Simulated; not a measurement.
Consider the energy of one form of C over another. The value is E(A) − E(B), in meV per atom.

A: C (Pn-3m), 24 atoms in the cell; this is a structure built by hand that this text hasn't matched to a measured one, k-point mesh 6×6×6 on the run's own vectors.
```
C
1.0
    6.09110     0.00000     0.00000
    0.00000     6.09110     0.00000
    0.00000     0.00000     6.09110
C
24
Direct
  0.58665   0.75000   0.91335
  0.58665   0.91335   0.75000
  0.75000   0.58665   0.91335
  0.75000   0.91335   0.58665
  0.91335   0.58665   0.75000
  0.91335   0.75000   0.58665
  0.08665   0.25000   0.58665
  0.08665   0.41335   0.75000
  0.25000   0.08665   0.58665
  0.25000   0.41335   0.91335
  0.41335   0.08665   0.75000
  0.41335   0.25000   0.91335
  0.08665   0.58665   0.25000
  0.08665   0.75000   0.41335
  0.25000   0.58665   0.08665
  0.25000   0.91335   0.41335
  0.41335   0.75000   0.08665
  0.41335   0.91335   0.25000
  0.58665   0.08665   0.25000
  0.58665   0.25000   0.08665
  0.75000   0.08665   0.41335
  0.75000   0.41335   0.08665
  0.91335   0.25000   0.41335
  0.91335   0.41335   0.25000
```

B: C (diamond, Fd-3m), 2 atoms in the cell, k-point mesh 16×16×16 on the run's own vectors.
```xyz
2
Lattice="0.0000 1.7858 1.7858 1.7858 0.0000 1.7858 1.7858 1.7858 0.0000" Properties=species:S:1:pos:R:3 pbc="T T T"
C      0.8929     0.8929     0.8929
C      0.0000     0.0000     0.0000
```

Computed with an electronic-structure code (plane waves, PAW), its PAW set soft_1, cutoff 420 eV, 500 eV for r2SCAN. The structures are at rest with PBE; other levels are single points on them. HSE06 runs on coarser k-point meshes, mended by the PBE difference between the two meshes. Neutral cells; Fermi-Dirac smearing of at most 0.05 eV in the solids, energies taken to zero width. The lattices are those relaxed with PBE, so at other levels the solids can be strained, which adds to the spread. Larger cells are relaxed from a start prepared with the learned potential CHGNet, on a coarser mesh till forces fall under 0.03 eV/Å, which some starts already meet. A dispersion term (D3(BJ), or D4 for r2SCAN) was computed beside these levels and is taken off wherever the name lacks it. Space groups of crystals are read within 0.01 Å. Static lattices, no vibrational contributions. The structures are the rest points that the relaxations reached, not proven lowest. No phonons were computed, so the higher form may be unstable once its symmetry is let go.

Problem. Estimate the value that r2SCAN returns for this input.

Solution. 135 meV/atom for A less B, so C (diamond, Fd-3m) (B) lies lower.

Problem. List the value at the remaining levels and say how far they part.

Solution. 
```
Method  value (meV/atom)  less r2SCAN
------  ----------------  -----------
HSE06                184           49
```

The levels shown span 49 meV/atom, from r2SCAN (135) to HSE06 (184).

The program is an electronic-structure code.
